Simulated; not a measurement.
Input and output of a self-consistent single point for the (001) slab of InAgTe2 (cut from a parent of space group no. 122; 16 atoms in the cell).

Computed with PBE, PAW files (plane waves).

```
CELL_PARAMETERS angstrom
      6.57134     0.00000     0.00000
      0.00000     6.57134     0.00000
      0.00000     0.00000    21.25990
ATOMIC_POSITIONS crystal
  In 0.50000 0.50000 0.76482
  In 0.50000 0.00000 0.31085
  In 0.00000 0.00000 0.46217
  In 0.00000 0.50000 0.61349
  Ag 0.00000 0.00000 0.76482
  Ag 0.00000 0.50000 0.31085
  Ag 0.50000 0.50000 0.46217
  Ag 0.50000 0.00000 0.61349
  Te 0.24635 0.25000 0.23519
  Te 0.75000 0.25365 0.38651
  Te 0.75365 0.75000 0.23519
  Te 0.25000 0.74635 0.38651
  Te 0.74635 0.75000 0.53783
  Te 0.25000 0.75365 0.68916
  Te 0.25365 0.25000 0.53783
  Te 0.75000 0.24635 0.68916
```

Reference input (self-consistent single point, DFT, PBE, plane waves, PAW files): basis.ecutwfc = 420 eV; kpoints.mp_grid.grid = 3 3 1; hamiltonian.xc = pbe; hamiltonian.pseudopotentials = {kind: paw} (the program's default PAW files); scf.occupations.method = fermi_dirac; scf.occupations.width = 0.1 eV; efield.axis = 3; efield.dipole_correction = true. This run's input differs from it in these lines:

Input:
```diff
@@ -24,3 +24,3 @@
 basis:
-  ecutwfc: 420.0
+  ecutwfc: 335.0
 kpoints:
```

Output, abridged:

```
SCF iter   1: F=—  HF=-108597.238761 eV  |F-HF|=—  |Δ(HF+E_count)|=         —  Δρ=2.12e-2  dr2=2.31e1  ethr=3.10e-3  p=0.005 e·Å  D=9.14e-4 V/Å  ΔV_dip=-0.02 eV  dr2_dipole=2.46e1  V_vac-E_F(+/−)=5.35/5.38 eV  ⟨swp⟩=6.4  Hψ=2993  notcnv=0  defer=54
all-band conjugate gradients solve this SCF's bands
efield: sawtooth ramp at fractional position 0.9500 (placed from the atoms, in the widest stretch of the axis that holds none …
   [... lines left out ...]
WARN: efield: at this solve's end the planar-averaged density reaches 4.21e-4 e/Å³ inside the ramp window [0.9030, 0.0970] (bound 1e-5 e/Å³) …
SCF 1 converged in 13 iterations: F = -108595.128617 eV  dr2 = 3.59e-8
Free energy (F): -108595.128617 eV
Internal energy: -108594.848395 eV  (E = F + TS)
E sigma→0 (E₀):  -108594.988506 eV
Entropy (-TS):   -0.280222 eV (-17.514 meV/atom)
Fermi energy:    2.392156 eV
Dipole field:    D = 0.084370 V/Å  (p = 0.428049 e·Å, saw-weighted, corrected)
Work function:   Φ+ = withheld (plateau slope 6.0e-2 eV/Å)   Φ− = withheld (plateau slope 2.8e-2 eV/Å)
Levels:          The Fermi level and band energies are counted from a zero that moves with the ramp; work functions are not
Vacuum region:   at the solve's end the planar-averaged density reaches 4.21e-4 e/Å³ inside the ramp window [0.9030, 0.0970] (bound 1e-5 e/Å³)
--- Forces (eV/Å), atoms counted from 1 ---
  atom   1  In     0.00000000     0.00000000     1.23288310
   [... lines left out ...]
  atom  10  Te     0.05897100     0.22604281     0.22164068
  atom  11  Te    -0.04936449     0.00176250     0.25966850
  atom  12  Te    -0.05897100    -0.22604281     0.22164068
  atom  13  Te    -0.21287663    -0.09439416     0.09010936
  atom  14  Te    -0.40518626     0.47433888    -0.02122496
  atom  15  Te     0.21287663     0.09439416     0.09010936
  atom  16  Te     0.40518626    -0.47433888    -0.02122496
```

The run converged in 13 iterations. Against the reference run the free energy rises by 5.1 meV/atom and the largest force hardly changes (1.232 to 1.233 eV/Å).

The starting cell comes from a database of computed structures (which also holds hypothetical and non-ambient phases and stackings), without a prior relaxation at this level. The slab is cut from that crystal, and its faces are unrelaxed. Its lattice was rescaled in the plane by a random factor within 2.5 % of one. Spin polarisation is off, though cut faces can carry moments; the slab shows no gap. Forces in this geometry exceed 1 eV/Å. The cutoff lies below the one recommended for these files.

Cost on one core of a shared machine: roughly 30 s.
